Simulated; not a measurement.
**CsGeBr3 (Pm-3m, No. 221; start mp-570223): smallest direct gap on the k points sampled by level of theory**

No measured value is used here.

| level (code) | value (eV) |
|---|---|
| LDA | 0.38 |
| PBEsol | 0.34 |
| PBEsol+SOC | 0.19 |
| r²SCAN | 0.51 |
| r²SCAN+SOC | 0.36 |
| HSE06 | 0.85 |
| HSE06+SOC | 0.68 |
| PBE0 | 1.46 |
| r²SCAN0 | 1.53 |

Computed values are for a static lattice. Spin–orbit coupling is included only where a level's name says +SOC; with heavier elements it mostly lowers gaps and can invert bands.  Values are at the PBEsol cell of the ideal cubic perovskite, with Ge held at the octahedron's centre by symmetry. This is the high-temperature phase; at room temperature CsGeBr3 is rhombohedral, with Ge off-centre, which widens the gap. Cutoffs and k meshes differ between the levels. The program's density-functional and Hartree–Fock values are scalar-relativistic unless marked +SOC, with PAW data made under PBE.

A start named mp-… is a Materials Project structure, which can be a computed phase never made.

The program is a code for electronic structure.
